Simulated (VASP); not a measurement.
Na2S: transverse stress against strain

Na2S (antifluorite, Fm-3m, 22.875 Å³/atom and stress up to 0.05 GPa in the relaxed cell, cube axes along x, y and z) under an equal strain ε along x and y, with z held. PBEsol in VASP (plane waves, PAW), 480 eV, 8×8×8 Γ-centred mesh, Gaussian smearing 0.05 eV; ions are relaxed, or left where forces stay under 0.02 eV/Å, within the symmetry of each cell. Stress is positive for a compressed cell.

Here s stands for strain and y for stress zz.

```csv
strain (%),stress zz (GPa)
-3.00,?
-1.50,0.61
-1.00,0.41
-0.50,0.22
0.00,0.05
0.50,-0.11
1.00,-0.27
1.50,-0.41
```

The 7 complete rows are fitted with a straight line, y against s. Means: s 0, y 0.071. About the means, the sum of products is -2.3750 and the sum of squares of s is 7.0000; the slope is their ratio. Least squares gives y = 0.071 - 0.3393·s. Residuals (row less fit): 0.030, 0.000, -0.021, -0.021, -0.011, -0.002, 0.028; standard error 0.023 (degrees of freedom: 5). The slope gives the elastic constant 2C12 = 33.9 ± 0.9 GPa (± standard error of the fit, which holds the terms cut off).

Task: What does the fit predict for y at s = -3.00, and how far is the calculated value from it?

Result: y = 0.071 - 0.3393 × (-3.0) = 1.089 GPa. The calculation gives 1.30 GPa, 0.211 GPa above the prediction (12.3 % of the range of y in the table once this value is filled in). The row lies outside the fitted rows, so this is an extrapolation. From the scatter of the fitted rows alone, a prediction at this place has a standard error of 0.036 GPa, so the miss is 5.9 times that.

A polynomial of degree 2 through the 12 other runs of the series gives 1.28 there, so most of the miss is curvature that the fit leaves out. Rows are the converged runs of the series near zero and its far end, less any whose ions stayed unrelaxed beside relaxed ones; series whose fitted rows scatter by over a few per cent of the range, as at a crossing or softening among them, aren't shown in this form. Most that stay on the fit to the last digits aren't either.
